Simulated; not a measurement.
**Defect calculation: Ga interstitial in wurtzite GaN**

The numbers are results of PBE, PAW (plane waves to 420 eV), not measurements. Cell: 96 sites, 3×2×2; final energies on a 2×2×2 shifted mesh. Site at the start: void with 1N nearest, no. 2. Finite-size correction: monopole term and site-potential alignment. Dielectric constants: PBE linear response of the host. Host gap at this level: 1.71 eV. These values are not converged in cell size to better than tenths of an eV. PBE underestimates the host's gap, which shifts levels and can delocalise carriers. Spin–orbit coupling is left out. Each state is the lowest found from its start.

Formation energies E_f are given with the Fermi level at the valence-band maximum. Chemical conditions: Ga-rich (Δμ(Ga) = 0.00 eV; only phases computed here count, gases as isolated molecules at 0 K); N-rich (Δμ(Ga) = -0.88 eV; only phases computed here count, gases as isolated molecules at 0 K). Reference phases: Ga: alpha gallium.

The name describes the start; the neighbours show where the added atom ended.

| charge | moment (μB) | largest move off a lattice site (Å) | six nearest neighbours of the added atom at the end (Å) | image correction with alignment (eV) | E_f, Ga-rich (eV) | E_f, N-rich (eV) |
|---|---|---|---|---|---|---|
| +3 | not spin-polarised | 0.27 | N 1.95, N 1.95, N 1.95, Ga 2.46, Ga 2.46, Ga 2.46 | 2.09 | 2.88 | 3.77 |
| +2† | 1.0 | 0.25 | N 1.98, N 1.98, N 1.98, Ga 2.44, Ga 2.44, Ga 2.45 | 1.09 | – | – |
| +1* | not spin-polarised | 0.23 | N 2.04, N 2.04, N 2.04, Ga 2.39, Ga 2.40, Ga 2.40 | – | – | – |
| 0* | quenched | 0.80 | N 1.93, N 2.17, N 2.18, Ga 2.28, Ga 2.47, Ga 2.47 | – | – | – |

* At this level the carrier isn't localised at the defect: at charge +1 electrons occupy the conduction band; at charge 0 electrons occupy the conduction band. Such a state is shallow or no state of the defect, and this cell gives it no level.

† Not settled in this cell, so no level is given: charge +2: carriers not clearly localised.

Starting moments that weren't kept: charge 0 began with 1 μB and ended with 0.0.

Flagged in the runs: a host whose relaxation on this sampling wasn't shown to rest, a strain field that reaches the edge of the cell.
